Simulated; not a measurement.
TiC, response to strain

Take TiC in the rock salt structure (space group Fm-3m, No. 225; a = 4.333 Å; relaxed with 0.1 eV smearing) as the base. Axes: x, y, z lie along the cube axes.

Strains are applied to the cell and any free atomic positions relax.

Method: PBE (plane waves to 420 eV, PAW, no spin-orbit coupling).

Notes on the quantities. energy relative to the base: free energy F.

| uniaxial strain ε_zz (%) | energy relative to the base (meV/atom) |
|---|---|
| -3 | 16.3 |
| -2.5 | 11.1 |
| -2 | 7.0 |
| -1.5 | ? |
| -1 | 1.7 |
| -0.5 | 0.4 |
| 0 | 0.0 |

Q: Fit ΔE = Aε² + Bε³ (ε in %) to the rows shown and predict the withheld row.

A: Least squares on the printed values gives A = 1.62 and B = -0.063 meV/atom (largest residual 0.0 meV/atom); this predicts 3.9 meV/atom, and the run gives 3.9 meV/atom, in agreement.

Whether these cells are dynamically stable was not tested. All final runs are without spin polarisation.

The program is a first-principles code.
